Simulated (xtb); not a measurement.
xtb 6.7.1, GFN2-xTB: Hf(Cl)(NEtMe)3 (CC[N](C)[Hf]([Cl])([N](C)CC)[N](C)CC), 38 atoms. The geometry is a generated start, not checked to be a minimum at this level.

```
Item                       Value
-----------------  -------------
run flags                 --grad
method                  GFN2-xTB
--acc                1 (default)
--etemp (K)        300 (default)
basis functions               92
valence electrons             86
```

Charge 0 and multiplicity 1 are set for this test and not shown to be the ground state.

One run each on 1 thread. Values of broydamp tried: 0.02, 0.05, 0.1, 0.2, 0.4 (default), 0.6, 0.8, 1.

### Question
Predict the course of the SCC iterations along this series.

### Answer
Fewest SCC iterations: 0.4 (default) with 18. The count rises to 28 at 0.02. All converge to one solution.

```tsv
broydamp	SCC iterations	end
0.02	28	same solution
0.05	26	same solution
0.1	21	same solution
0.2	21	same solution
0.4 (default)	18	same solution
0.6	20	same solution
0.8	23	same solution
1	26	same solution
```
